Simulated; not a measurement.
The reference is KCl in the rock salt structure (space group Fm-3m, No. 225; a = 6.381 Å).

Computed with PBE/PAW, without spin-orbit coupling.

Before the change:

| Quantity | Value |
|---|---|
| Density | 1.91 g/cm³ |
| Valley order | Γ 5.05 eV; X along ⟨100⟩ 6.56 eV |

Now apply this change: a hydrostatic pressure of 10 GPa, with the rock salt structure kept.

### Question
Estimate the effect on the density.

### Answer
The density goes up by 0.66 g/cm³ to 2.57 g/cm³.

### Question
What does the calculation give for the valley order after the change?

### Answer
The valley order (the lowest conduction-band minima on the path, energy above the VBM, named in the base's zone) becomes X along ⟨100⟩ 6.14 eV; Γ 6.22 eV (base: Γ 5.05 eV; X along ⟨100⟩ 6.56 eV).

The levels and masses belong to the bands next to the band gap. Load acts through the strain it causes; cell and atoms are relaxed under it. Stability against distortions was not tested. No other phases were tried under pressure: real KCl changes to the denser CsCl structure well below 10 GPa, so these values are for compressed rock salt held in that structure, not for the phase stable at 10 GPa.
